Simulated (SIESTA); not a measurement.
# Short convergence ladders for MnAs (P3m1, 4 atoms in the cell)

```xyz
4
Lattice="1.8656 -3.2313 0.0000 1.8656 3.2313 0.0000 0.0000 0.0000 5.7171" Properties=species:S:1:pos:R:3 pbc="T T T"
Mn     0.0000     0.0000     2.9086
Mn     0.0000     0.0000     0.0000
As     1.8656     1.0771     1.4293
As     1.8656    -1.0771     4.2878
```
Moments meant for the start (each program seeds them in its own way; μB, in the order of the atoms Mn Mn As As): 3.5 3.5 0.0 0.0.

Base method: GGA PBE, numerical atomic orbitals DZP, PseudoDojo PBE standard norm-conserving potentials (rewritten from UPF to PSML) (SIESTA 5.4.2).

Base settings: XC.functional = GGA; XC.authors = PBE; potentials = PseudoDojo PBE standard; PAO.BasisSize = DZP; PAO.EnergyShift = 0.005 Ry; MeshCutoff = 300 Ry; kgrid.MonkhorstPack = 5 5 3; OccupationFunction = FD; ElectronicTemperature = 100 meV; Spin = polarized.

**The k-point mesh**

Only quantities that move along the ladder and can be compared are tabulated.

The magnetic state is not the same in all runs (site moments differ, or a search went on to a lower state), so steps between rows are not convergence errors alone.

```tsv
kgrid.MonkhorstPack	free energy less the last step's (meV/atom)	pressure (GPa)	largest difference of a force vector from the last step's (eV/Å)	net moment (μB/atom)
2 2 1	-47.89	-4.30	0.353	1.642
2 2 2	118.00	-7.37	0.319	1.342
3 3 2	29.22	-3.50	0.130	1.572
4 4 3	-4.93	-2.59	0.018	1.636
5 5 3	0.95	-0.92	0.038	1.710
7 7 4	-0.86	-2.19	0.009	1.640
10 10 6	0.00	-1.91	0.000	1.652
```

Coarsest kgrid.MonkhorstPack that holds the free energy within 2 meV/atom of the last step, with all finer ones: 5 5 3; the step before is off by 4.9 meV/atom.

Coarsest kgrid.MonkhorstPack that holds the pressure within 0.5 GPa: not settled: the last two steps still differ by 0.28 GPa, over half the tolerance, so the ladder does not show it.

Coarsest kgrid.MonkhorstPack that holds the forces within 0.02 eV/Å of the last step, with all finer ones: 7 7 4; the step before is off by 0.038 eV/Å.

**The k-point mesh at a smearing width of 0.05 eV**

In this ladder: ElectronicTemperature = 50 meV.

The second cell is the first with its lattice scaled by 0.98.

Only quantities that move along the ladder and can be compared are tabulated.

The magnetic state is not the same in all runs (site moments differ, or a search went on to a lower state), so steps between rows are not convergence errors alone.

```tsv
kgrid.MonkhorstPack	free energy less the last step's (meV/atom)	energy of the compressed cell less the first (meV/atom)	pressure (GPa)	largest difference of a force vector from the last step's (eV/Å)	net moment (μB/atom)
4 4 2	14.45	-18.92	-5.89	0.136	1.464
5 5 3	0.85	7.87	-0.43	0.060	1.736
8 8 5	1.58	1.52	-1.79	0.007	1.665
9 9 5	2.10	-0.22	-1.95	0.005	1.653
14 14 8	0.00	1.40	-1.79	0.000	1.660
```

Coarsest kgrid.MonkhorstPack that holds the pressure within 1 GPa of the last step, with all finer ones: 8 8 5; the step before is off by 1.4 GPa.

Coarsest kgrid.MonkhorstPack that holds the forces within 0.02 eV/Å of the last step, with all finer ones: 8 8 5; the step before is off by 0.060 eV/Å.

Coarsest kgrid.MonkhorstPack that holds the net moment within 0.02 μB/atom of the last step, with all finer ones: 8 8 5; the step before is off by 0.076 μB/atom.

**The SCF threshold**

In this ladder: SCF.DM.Tolerance = default; SCF.DM.Converge = false; SCF.H.Converge = false; SCF.FreeE.Converge = true.

The mesh stays at the base's, so the ladder's end is converged at best in this setting alone.

Only quantities that move along the ladder and can be compared are tabulated.

```csv
SCF.FreeE.Tolerance,free energy less the last step's (meV/atom),pressure (GPa),largest difference of a force vector from the last step's (eV/Å),net moment (μB/atom)
1.0E-01 eV,0.77,-1.41,0.009,1.693
1.0E-03 eV,1.02,-1.07,0.005,1.706
1.0E-05 eV,0.01,-0.98,0.001,1.708
1.0E-07 eV,0.00,-0.92,0.000,1.710
```

State of the pressure at the end of the ladder: still drifting one way, by 0.14 GPa over the last two steps, so the last step is no safe reference.

Coarsest SCF.FreeE.Tolerance that holds the net moment within 0.01 μB/atom of the last step, with all finer ones: 1.0E-03 eV; the step before is off by 0.016 μB/atom.

On the base run: the starting cell has typed, rounded lattice constants, without a prior relaxation at this level. Its lattice was rescaled by up to half a per cent. One atom was moved a little off its site on purpose. The magnetic order is the one reached from the typed start; others were not searched systematically. Values carry the incompleteness of an atom-centred basis. Without a gap this mesh is coarse (it stands for a supercell whose shortest vector is 17 Å).

Left out of this page: 1 run of the series failed or unconverged.
